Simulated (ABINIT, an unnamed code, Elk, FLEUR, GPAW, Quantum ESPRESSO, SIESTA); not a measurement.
# Code comparison for NaBr (Fm-3m, 2 atoms in the cell)

Self-consistent single point.

```xyz
2
Lattice="0.0000 2.9645 2.9645 2.9645 0.0000 2.9645 2.9645 2.9645 0.0000" Properties=species:S:1:pos:R:3 pbc="T T T"
Na     0.0000     0.0000     0.0000
Br     2.9645     2.9645     2.9645
```

Shared settings, as the unnamed code writes them: kpoints.mp_grid.grid = 7 7 7; scf.occupations.method = fermi_dirac; scf.occupations.width = 0.0007 Ry. Potentials and cutoffs stand in the table.

| code | model | pressure (GPa) | gap on the mesh (eV) | cutoff |
|---|---|---|---|---|
| SIESTA | GGA PBE, numerical atomic orbitals DZP, PseudoDojo PBE standard norm-conserving potentials (rewritten from UPF to PSML) | 1.05 | 4.324 | grid 350 Ry |
| GPAW | PBE, GPAW PAW datasets PBE (gpaw-data 1.0.1) | 1.19 | 4.232 | 850 eV |
| Quantum ESPRESSO | PBE, PseudoDojo standard norm-conserving (PBE) pseudopotentials | 1.19 | 4.222 | 90 Ry |
| unnamed code | PBE, default PAW files | 1.17 | 4.221 | default |
| FLEUR | PBE, all-electron FLAPW (FLEUR), scalar-relativistic valence | – | 4.368 | Kmax 3.9 1/bohr |
| ABINIT | PBE, PAW (JTH v2.0 PBE PAW) | 1.07 | 4.213 | 816 eV |
| Elk | PBE, all-electron FP-LAPW, Elk's shipped species files, LAPW+lo basis | – | 4.196 | rgkmax 8 |

A dash marks a value that a program does not give, or that is left out as unsure.

Gaps are read on the mesh.

The spread over the programs that give each value: pressure within 0.14 GPa; gap on the mesh within 0.172 eV.

SIESTA uses small atom-centred bases, whose incompleteness enters pressures, forces and empty levels differently from a plane-wave cutoff. FLEUR and Elk treat all electrons, but the usual bases taken here (sphere radii, linearisation, local orbitals, empty states) were not tested for convergence, so the values are no reference for the others. The unnamed code's pressure is given at a fixed set of plane waves, as the other plane-wave codes print theirs. In the gap, FLEUR (by 0.147) lies more than 0.12 eV from the median of the plane-wave programs.

On the base mesh (5 5 5) the same programs gave: the unnamed code pressure 1.17 GPa, gap on the mesh 4.221 eV; Quantum ESPRESSO pressure 1.19 GPa, gap on the mesh 4.222 eV; ABINIT pressure 1.07 GPa, gap on the mesh 4.213 eV; GPAW pressure 1.19 GPa, gap on the mesh 4.232 eV; Elk gap on the mesh 4.196 eV; FLEUR gap on the mesh 4.368 eV; SIESTA pressure 1.04 GPa, gap on the mesh 4.324 eV.

The starting cell comes from a database of computed structures (which also holds hypothetical and non-ambient phases and stackings), without a prior relaxation at this level. Its lattice was rescaled by a random factor within 2.5 % of one.

Left out of this page: CP2K (on another mesh).

Keys are those of the unnamed code.
